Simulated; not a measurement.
We look at the surface energy of the Zr2SiN(0001) slab, the mean of its two faces. Reaction: 4 Zr2SiN (P6₃/mmc) → cell A.

Cell A: a slab of Zr2SiN (P6₃/mmc) cut along (0001), 16 atoms, hexagonal cell of 3.27 Å (9.2 Å²), symmetry P3m1 within 0.02 Å, 24.9 Å thick under 16 Å of vacuum, in-plane vectors held at the crystal's; planes from bottom to top: (Si | Zr | N | Zr) × 4, its two faces unlike (dipole correction applied); all atoms within 0.5 Å of the crystal's sites, in a cell too small to show a reconstruction; the host is a structure built by hand that this text hasn't matched to a measured one; spin state with PBE: run without spin, k-point mesh 10×10×1.
```xyz
16
Lattice="3.2660 0.0000 0.0000 -1.6330 2.8284 0.0000 0.0000 0.0000 40.7402" Properties=species:S:1:pos:R:3 pbc="T T T"
Zr     1.6330     0.9428    12.6621
Zr     0.0000     1.8856    10.0995
Zr     0.0000     1.8856    32.7727
Zr     1.6330     0.9428    16.8164
Si     1.6330     0.9428     7.9072
Si     0.0000     1.8856    14.7378
N      0.0000     0.0000    11.3660
N      0.0000     0.0000    31.5386
Zr     1.6330     0.9428    26.1174
Zr     0.0000     1.8856    23.5458
Zr     0.0000     1.8856    19.3870
Zr     1.6330     0.9428    30.2620
Si     1.6330     0.9428    21.4641
Si     0.0000     1.8856    28.1771
N      0.0000     0.0000    24.8309
N      0.0000     0.0000    18.1030
```

Reference: Zr2SiN (P6₃/mmc), 8 atoms in the cell, the relaxed perfect crystal repeated, atoms not moved again; this is a structure built by hand that this text hasn't matched to a measured one, k-point mesh 10×10×2 on the run's own vectors.

All numbers come from an electronic-structure code, plane waves with PAW, the program's default PAW set, cutoff 420 eV, 500 eV for r2SCAN. The structures are at rest with PBE, within the held lattices; other levels are single points on them. Neutral cells; Fermi-Dirac smearing of at most 0.05 eV in the solids, energies taken to zero width. The lattices are those relaxed with PBE, so at other levels the solids can be strained, which adds to the spread. A dispersion term (D3(BJ), or D4 for r2SCAN) was computed beside these levels and is taken off wherever the name lacks it. Nuclei at rest; no vibrational terms. No structure search was made; lower ones may exist. Values are for these cell sizes.

Question: Give the value at the level r2SCAN.

Answer: 2.73 J/m², for 4 Zr2SiN (P6₃/mmc) → cell A.

Question: List the value at the remaining levels and say how far they part.

Answer: 
```csv
Method,value (J/m²),less r2SCAN
PBE,2.54,-0.19
```

The levels shown span 0.19 J/m², from PBE (2.54) to r2SCAN (2.73).
